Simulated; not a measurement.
F on the (100) surface of silicon (2x1 dimers with F on every atom; a constructed slab, bottom: monofluoride dimers), one in a cell of 60 Å², started at the site 'top F #2'

Calculation: r2SCAN, at the PBE geometry and the start's symmetry (plane waves to 500 eV, PAW).

Slab: 41 atoms, 12.3 Å thick at the start with caps and adatoms under the adsorbate (thin: gaps and levels are the slab's own); k 3x3x1, smearing 0.01 eV, dipole-corrected; single point; on the structure that PBE left under its start's symmetry; spin-polarised, ending with about 1.0 μB a cell; orders that need a larger cell were not tried, no spin-orbit, no U, no dispersion correction. The program's check for a lower electronic state was not made. At the end it is bonded to Si. In PBE it is, or lies within 0.03 eV of, the lowest of the starts that converged; the order may differ at this level.

| Quantity | Value |
|---|---|
| energy of the end state, in which the adsorbate broke or entered a bond of the host, against ½ F2(g) at the same level | -3.11 eV |
| change of the step from the bottom to the top vacuum level, against the clean slab | -0.014 eV |
| height of the binding atom over the mean of the slab's top atoms (here the F caps, not Si) | -0.060 Å |
| magnetic moment of the cell | 1.00 μB |
| note | in the relaxation the adsorbate left its starting site by 0.6 Å |

A negative adsorption energy means that the adsorbate is more stable on the surface than in its reference.
